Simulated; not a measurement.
# PbTe under a change: biaxial strain −0.50 %, plane normal [001], relaxed out of plane

Consider PbTe in the rock salt structure (space group Fm-3m, No. 225; a = 6.534 Å). Axes: x, y, z lie along the cube axes.

One thing is altered: biaxial strain −0.50 %, plane normal [001], relaxed out of plane (Cartesian); in-plane vectors clamped, the third vector and the atoms free.

Method: r2SCAN/PAW, spin-orbit coupling left out. k-mesh 9×9×9 (Γ-centred); smearing 0.05 eV (Fermi–Dirac).

The volume per atom drops by 0.328 Å³ (34.87 Å³ → 34.55 Å³) and the space group changes from Fm-3m (No. 225) to I4/mmm (No. 139). The shortest interatomic distance falls by 0.016 Å to 3.251 Å and the energy rises by 0.7 meV/atom. The pressure (mean of the normal stresses, compression positive) goes from zero to 0.42 GPa and the band gap falls by 0.02 eV (1.09 eV → 1.07 eV). The gap character amounts to direct at N and the out-of-plane strain comes out as +0.06 %. The mean in-plane stress (compression positive) is +0.6 GPa.

Final structure (turned so that z lies along the plane normal):

```xyz
2
Lattice="4.5973 0.0000 0.0000 0.0000 4.5973 0.0000 2.2987 -2.2987 3.2690" Properties=species:S:1:pos:R:3 pbc="T T T"
Te     2.2987     2.2987     0.0000
Pb     0.0000     0.0000     0.0000
```

Spin-orbit coupling, missing from the scalar runs, can matter with Pb and Te. Whether these cells are dynamically stable was not tested. k-point labels follow each cell's own Brillouin zone.
